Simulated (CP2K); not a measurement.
CP2K run on CaAs2Ru2 (P1, 5 atoms in the cell): self-consistent single point.

Computed with PBEsol, GPW, DZVP-MOLOPT-SR-GTH basis, GTH-PBE potentials (GTH_POTENTIALS) run with CP2K 2026.2.

The change in words: atoms moved at random. Reference geometry:
```
CELL_PARAMETERS angstrom
      6.02762     0.00000     0.00000
      3.08605     5.17769     0.00000
     -4.55684    -2.58885     2.97747
ATOMIC_POSITIONS crystal
  Ca 0.00000 0.00000 0.00000
  As 0.36594 0.36594 0.00000
  As 0.63406 0.63406 0.00000
  Ru 0.25000 0.75000 0.50000
  Ru 0.75000 0.25000 0.50000
```

Reference input (self-consistent single point, DFT PBEsol, GPW, DZVP-MOLOPT-SR-GTH basis, GTH-PBE potentials (GTH_POTENTIALS)): CUTOFF = 500 Ry; REL_CUTOFF = 50 Ry; SMEAR/METHOD = FERMI_DIRAC; ELECTRONIC_TEMPERATURE = 1160.45 K; KPOINTS/SCHEME = MONKHORST-PACK 6 6 6; GAMMA_CENTERED = T; XC_FUNCTIONAL = PBE:PBESOL; Ca/BASIS_SET = DZVP-MOLOPT-SR-GTH; Ca/POTENTIAL = GTH-PBE-q10; As/BASIS_SET = DZVP-MOLOPT-SR-GTH; As/POTENTIAL = GTH-PBE-q5; Ru/BASIS_SET = DZVP-MOLOPT-SR-GTH. This run's input differs from it in these lines:

```diff
@@ -74,7 +74,7 @@
       SCALED
-      Ca       0.00000000     0.00000000     0.00000000
-      As       0.36594000     0.36594000     0.00000000
-      As       0.63406000     0.63406000     0.00000000
-      Ru       0.25000000     0.75000000     0.50000000
-      Ru       0.75000000     0.25000000     0.50000000
+      Ca       0.00336300     0.00209300     0.00664900
+      As       0.36978900     0.36894500     0.00327700
+      As       0.63185500     0.63488900    -0.01429000
+      Ru       0.24032200     0.74747900     0.48970800
+      Ru       0.75467200     0.24659500     0.51465600
     &END COORD
```

Output (repeated stretches shortened):

```
 SCF WAVEFUNCTION OPTIMIZATION

  Step     Update method      Time    Convergence         Total energy    Change
     1 NoMix/Diag. 0.20E+00      -     1.62566951      -239.7038994810 -2.40E+02
     2 Broy./Diag. 0.20E+00      -     0.03972652      -241.7389368064 -2.04E+00
     3 Broy./Diag. 0.20E+00      -     0.03165651      -240.0148482997  1.72E+00
     4 Broy./Diag. 0.20E+00      -     0.02654379      -238.6396624075  1.38E+00
     5 Broy./Diag. 0.20E+00      -     0.00625296      -238.5145406054  1.25E-01
     6 Broy./Diag. 0.20E+00      -     0.00541890      -238.5461853982 -3.16E-02
   [... 5 lines left out ...]
    12 Broy./Diag. 0.20E+00      -     0.00002269      -238.5656226454  5.15E-05
    13 Broy./Diag. 0.20E+00      -     0.00000294      -238.5656160854  6.56E-06
    14 Broy./Diag. 0.20E+00      -     0.00000546      -238.5656348181 -1.87E-05
    15 Broy./Diag. 0.20E+00      -     0.00000026      -238.5656462324 -1.14E-05
  *** SCF run converged in    15 steps ***

  Overlap energy of the core charge distribution:               0.00000000263401
  Self energy of the core charge distribution:               -435.34610963052205
  Core Hamiltonian energy:                                    101.68346929987318
  Hartree energy:                                             123.52156607570159
  Exchange-correlation energy:                                -28.42264904446855
  Electronic entropic energy:                                  -0.00192293518728
  Fermi energy:                                                 0.38230856394856

  Total energy:                                              -238.56564623241371
  Total energy (extrapolated to T->0):                       -238.56468476482007

                     Mulliken Population Analysis

   [... lines left out ...]

 STRESS| Analytical stress tensor [bar]
 STRESS|                        x                   y                   z
 STRESS|      x       -5.81068297115E+01  -8.21876580657E+03  -9.64651726654E+03
 STRESS|      y       -8.21876580657E+03  -1.89585322496E+04   6.63961545449E+03
 STRESS|      z       -9.64651726654E+03   6.63961545449E+03  -6.50105741618E+03
 STRESS| 1/3 Trace                                            -8.50589883182E+03
```

The run converged in 15 iterations. Against the reference run the free energy goes up by 26.2 meV/atom, the pressure goes from -2.44 to -0.85 GPa and the largest force goes from 0.220 to 1.553 eV/Å.

The starting cell comes from a database of computed structures (which also holds hypothetical and non-ambient phases and stackings), without a prior relaxation at this level. Its lattice was rescaled by a random factor within 2.5 % of one. For this run, on top of that: atoms moved at random. Spin polarisation is off. Values carry the incompleteness of an atom-centred basis. The potentials were made for another functional than the one used. Forces in this geometry exceed 1 eV/Å.

Cost on one core of a shared machine: roughly 2 min.
